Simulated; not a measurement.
The reference is TiB2 (space group P6/mmm, No. 191; a = 3.032 Å, c = 3.224 Å; relaxed with 0.1 eV smearing). Axes: x lies along a and z along c of the hexagonal cell.

Computed with Kohn–Sham DFT with the PBE functional, run with PAW and 420 eV plane waves, no spin-orbit coupling, earlier PAW set.

Strains are applied to the cell and any free atomic positions relax; under biaxial strain the out-of-plane vector relaxes too.

One change was made to it. Results:

| quantity | base | after |
|---|---|---|
| shortest interatomic distance | 1.751 Å | 1.818 Å |
| pressure (mean of the normal stresses, compression positive) | 0.0 GPa | -14.9 GPa |

### Question
What was done to the base?
A) strain tensor (xx, yy, zz, yz, xz, xy) = (+0.99, +0.44, −0.10, −0.38, +0.07, −0.50) %
B) tensor shear ε_yz = +0.79 %
C) biaxial strain −2.21 %, plane normal [001], relaxed out of plane
D) biaxial strain +3.86 %, plane normal [001], relaxed out of plane
E) biaxial strain +2.07 %, plane normal [001], relaxed out of plane

### Answer
D, biaxial strain +3.86 %, plane normal [001], relaxed out of plane. For comparison, the pressure in the other runs: tensor shear ε_yz = +0.79 % gives 0.1 GPa; biaxial strain +2.07 %, plane normal [001], relaxed out of plane gives -8.6 GPa; biaxial strain −2.21 %, plane normal [001], relaxed out of plane gives 10.8 GPa; strain tensor (xx, yy, zz, yz, xz, xy) = (+0.99, +0.44, −0.10, −0.38, +0.07, −0.50) % gives -3.5 GPa.

Whether these cells are dynamically stable was not tested. All final runs are without spin polarisation.
